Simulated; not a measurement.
A computed series for GeTe: response to strain

The parent structure is GeTe (space group R3m, No. 160; layered).

```
GeTe
1.0
    2.09351     1.20869     3.68680
   -2.09351     1.20869     3.68680
    0.00000    -2.41737     3.68680
Ge Te
1 1
Cartesian
  0.00000   0.00000   2.56427
  0.00000   0.00000   8.49612
```

Cartesian axes are those of the cell as printed.

Strains are applied to the cell and any free atomic positions relax; under biaxial strain the out-of-plane vector relaxes too; under stress the whole cell relaxes.

The values are results of an electronic-structure code, r2SCAN, PAW, cutoff 500 eV, no spin-orbit coupling, not measurements.

Notes on the quantities. band gap: an upper bound: an edge found on the path is not a true extremum; the base alone; energy relative to the base: free energy F.

```tsv
variant	space group	band gap	energy relative to the base	shortest interatomic distance
base	R3m (No. 160)	0.64 eV	0 meV/atom	2.815 Å
biaxial strain +0.61 %, plane normal [001], relaxed out of plane	R3m (No. 160)	0.68 eV	+0.6 meV/atom	2.824 Å
biaxial strain +2.25 %, plane normal [001], relaxed out of plane	R3m (No. 160)	0.78 eV	+7.8 meV/atom	2.848 Å
isotropic strain −3.39 %	R3m (No. 160)	0.07 eV	+37 meV/atom	2.772 Å
isotropic strain −1.38 %	R3m (No. 160)	0.47 eV	+5.7 meV/atom	2.796 Å
uniaxial stress, 2 GPa tension along x	Cm (No. 8)	0.44 eV	+5.2 meV/atom	2.795 Å
uniaxial stress, 5 GPa compression along z	R3m (No. 160)	zero	+49 meV/atom	2.869 Å
tensor shear ε_yz = −1.24 %	Cm (No. 8)	0.54 eV	+1.5 meV/atom	2.808 Å
```

A case with no gap was solved on a k-mesh chosen for an insulator, which is coarse for it. With Te present, leaving out spin-orbit coupling can change the band edges. Stability under load was not tested beyond the relaxation. All final runs are without spin polarisation. No dispersion term is included, though the crystal is made of layers, chains or molecules, so its spacings can come out too wide. The zero or small gap of GeTe under isotropic strain −3.39 % and GeTe under uniaxial stress, 5 GPa compression along z can change with the level of theory.
